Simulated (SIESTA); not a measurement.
## A short convergence ladder for SnO2 (P4_2/mnm, 6 atoms in the cell)

```xyz
6
Lattice="4.7258 0.0000 0.0000 0.0000 4.7258 0.0000 0.0000 0.0000 3.1804" Properties=species:S:1:pos:R:3 pbc="T T T"
Sn     0.0000     0.0000     0.0000
Sn     2.3629     2.3629     1.5902
O      1.4508     1.4508     0.0000
O      3.8137     0.9121     1.5902
O      0.9121     3.8137     1.5902
O      3.2750     3.2750     0.0000
```

Base method: GGA PBE, numerical atomic orbitals DZP, PseudoDojo PBE standard norm-conserving potentials (rewritten from UPF to PSML) in SIESTA.

Base settings: XC.functional = GGA; XC.authors = PBE; potentials = PseudoDojo PBE standard; PAO.BasisSize = DZP; PAO.EnergyShift = 0.005 Ry; MeshCutoff = 300 Ry; kgrid.MonkhorstPack = 3 3 4; OccupationFunction = FD; ElectronicTemperature = 10 meV; MaxSCFIterations = 150.

**The force threshold of a relaxation**

On SnO2 (Cmm2, 6 atoms in the cell): one atom moved by 0.15 angstrom.

In this ladder: MD.TypeOfRun = Broyden; MD.Steps = 40.

The mesh stays at the base's, so the ladder's end is converged at best in this setting alone.

Only quantities that move along the ladder and can be compared are tabulated; the gap is left out on so coarse a mesh.

| MD.MaxForceTol | free energy less the last step's (meV/atom) | largest force left (eV/Å) | relaxation steps |
|---|---|---|---|
| 0.2 eV/Ang | 1.24 | 0.1925 | 3 |
| 0.1 eV/Ang | 0.47 | 0.0794 | 5 |
| 0.05 eV/Ang | 0.01 | 0.0349 | 6 |
| 0.03 eV/Ang | 0.00 | 0.0185 | 7 |
| 0.02 eV/Ang | 0.00 | 0.0185 | 7 |
| 0.01 eV/Ang | 0.00 | 0.0094 | 8 |
| 0.005 eV/Ang | 0.00 | 0.0047 | 9 |
| 0.002 eV/Ang | 0.00 | 0.0008 | 26 |
| 0.001 eV/Ang | 0.00 | 0.0008 | 26 |

Coarsest MD.MaxForceTol that holds the free energy within 0.05 meV/atom of the last step, with all finer ones: 0.05 eV/Ang; the step before is off by 0.47 meV/atom.

Coarsest MD.MaxForceTol that holds the largest force left within 0.01 eV/Å of the last step, with all finer ones: 0.01 eV/Ang; the step before is off by 0.018 eV/Å.

On the base run: the starting cell has typed, rounded lattice constants, without a prior relaxation at this level. Its lattice was rescaled by up to half a per cent. Values carry the incompleteness of an atom-centred basis. In the base run, with a pressure of about 20 GPa the cell is away from its equilibrium volume at this level.
